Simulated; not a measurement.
Consider BAs in the zinc blende structure (space group F-43m, No. 216; a = 4.809 Å). Axes: x, y, z lie along the cube axes.

Level of theory: Kohn–Sham DFT with the PBE functional, run with PAW and 420 eV plane waves, spin-orbit coupling left out.

Strains are applied to the cell and any free atomic positions relax; under biaxial strain the out-of-plane vector relaxes too.

One change was made to it. Results:

The band gap shrinks by 0.19 eV, from 1.21 eV to 1.02 eV; the valence-band top at Γ (three highest levels, from the VBM) becomes 0.00, 0.00, -0.29 eV (base: 0.00, 0.00, 0.00 eV); the smallest direct gap shrinks by 0.452 eV (3.26 eV → 2.80 eV).

Question: Which change produced these results?
(A) biaxial strain −1.25 %, plane normal [111], relaxed out of plane
(B) biaxial strain +0.83 %, plane normal [111], relaxed out of plane
(C) biaxial strain −2.50 %, plane normal [111], relaxed out of plane

Answer: C, biaxial strain −2.50 %, plane normal [111], relaxed out of plane. For comparison, the band gap in the other runs: biaxial strain +0.83 %, plane normal [111], relaxed out of plane gives 1.17 eV; biaxial strain −1.25 %, plane normal [111], relaxed out of plane gives 1.13 eV.

Whether these cells are dynamically stable was not tested.
